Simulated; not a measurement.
Given:

End structure of H on the unreconstructed (0001) surface of MoP (top plane Mo), one in a 1x1 cell, started at the site 'over P at depth 1.4 Å':

```xyz
8
Lattice="3.2423 0.0000 0.0000 -1.6211 2.8079 0.0000 0.0000 0.0000 29.0000" Properties=species:S:1:pos:R:3 pbc="T T T"
Mo     0.0000     0.0000     9.8026
P      1.6211     0.9360    11.2204
Mo     0.0000     0.0000    12.8981
P      1.6211     0.9360    14.4900
Mo     0.0000     0.0000    16.1066
P      1.6211     0.9360    17.7390
Mo     0.0000     0.0000    19.2671
H      1.6211     0.9360    20.1977
```

Set-up: 8 atoms, 9.4 Å thick at the start under the adsorbate (thin: gaps and levels are the slab's own); mesh 10x10x1; 0.1 eV smearing; dipole correction on; 3 atoms held, the rest relaxed; held to the start's symmetry, so lower structures may exist; no spin, no spin-orbit, no U, no dispersion correction.

A negative energy means that adsorption releases energy.

Task: Give the change of the work function at the level PBE.

Result: 0.24 eV

Task: What is the computed work function of the top face (PBE)?

Result: 4.37 eV

Task: Estimate the adsorption energy against ½ H2(g) that PBE returns for this input.

Result: -0.58 eV
